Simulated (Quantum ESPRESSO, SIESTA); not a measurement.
Equation of state of bcc Mo (space group 229): energy against volume (SIESTA, PBE)

```yaml
crystal:
  lattice:
    - [-1.54699, 1.54699, 1.54699]
    - [1.54699, -1.54699, 1.54699]
    - [1.54699, 1.54699, -1.54699]
  atoms:
    - { symbol: Mo, position: [0.00000, 0.00000, 0.00000] }
```

Level of theory: GGA PBE, numerical atomic orbitals DZP, PseudoDojo PBE standard norm-conserving potentials (rewritten from UPF to PSML) (SIESTA 5.4.2). Settings: XC.functional = GGA; XC.authors = PBE; potentials = PseudoDojo PBE standard; PAO.BasisSize = DZP; PAO.EnergyShift = 0.005 Ry; MeshCutoff = 455 Ry; kgrid.MonkhorstPack = 26 26 26; OccupationFunction = FD; ElectronicTemperature = 0.05 eV; MaxSCFIterations = 150; SCF.Mixer.Method = Pulay; SCF.Mixer.Weight = 0.25; SCF.Mixer.History = 6; SCF.DM.Tolerance = 1.0E-05. The cell above is the first row's. The rows scale it uniformly. In all rows the k mesh is held. E is the free energy at the stated smearing, counted from the lowest row.

```
V (Å^3/atom)  E (meV/atom)
------------  ------------
14.809               63.56
15.131               28.81
15.453                8.03
15.775                0.00
16.097                3.36
16.419               17.11
16.741               39.90
17.063               70.81
17.385                   ?
```

The 8 complete rows are fitted with the third-order Birch-Murnaghan form, a cubic in V^(-2/3), E against V. With u = V^(-2/3) - 0.158, the rows have u = 0.007825, 0.005464, 0.003185, 0.000984, -0.001143, -0.003201, -0.005192, -0.007121. Least squares gives E = 0.258 - 1407.61·u + 1203971·u² + 1326740·u³. Residuals (row less fit): -0.039, 0.082, -0.001, -0.040, -0.078, 0.053, 0.064, -0.044; standard error 0.079 (degrees of freedom: 4). Its minimum lies at u = 0.000584, so V0 = (0.158584)^(-3/2) = 15.83. There d²E/du² = 2413000 and d³E/du³ = 7960000, so B0 = (4/9) × 15.83^(-7/3) × 2413000 × 0.160218 = 273 GPa (the last factor turns the table's units into GPa), and B0' = 4 + (2/3) × 0.158584 × (7960000)/2413000 = 4.3. The program's pressures in the fitted runs (not shown) pass through zero at V = 15.84, 0.01 % from this V0.

**Question.** What does the fit predict for E at V = 17.385, and how far is the calculated value from it?

**Answer.** u = -0.008990, so E = 0.258 - 1407.61 × (-0.008990) + 1203971 × (-0.008990)² + 1326740 × (-0.008990)³ = 109.253 meV/atom. The calculation gives 109.24 meV/atom, 0.013 meV/atom below the prediction (under 0.05 % of the range of E in the table). The row lies outside the fitted rows, so this is an extrapolation. From the scatter of the fitted rows alone, a prediction at this place has a standard error of 0.190 meV/atom, so the miss is 0.1 times that.

Carrying the step between the two nearest rows on in a straight line would have given 101.72, off by 7.52; series whose last step already gives the withheld value aren't shown. The scan was laid around a cell of about the measured size, scaled by a guess for this functional. A plane-wave scan with the same functional (Quantum ESPRESSO, GBRV) gives V0 = 15.77 Å^3/atom and B0 = 260 GPa; a Birch-Murnaghan fit to all rows here lies 0.4 % from it in V0 and 5 % in B0; the two differ in basis, and may differ in potentials and mesh. Spin polarisation is off. Values carry the incompleteness of an atom-centred basis. Cutoffs and mesh are single choices, not tested for convergence of this quantity. Series with a scatter that would blur these digits, or in which a gap closes, are not shown. Nor are scans whose minimum lies at an end fitted in this form.
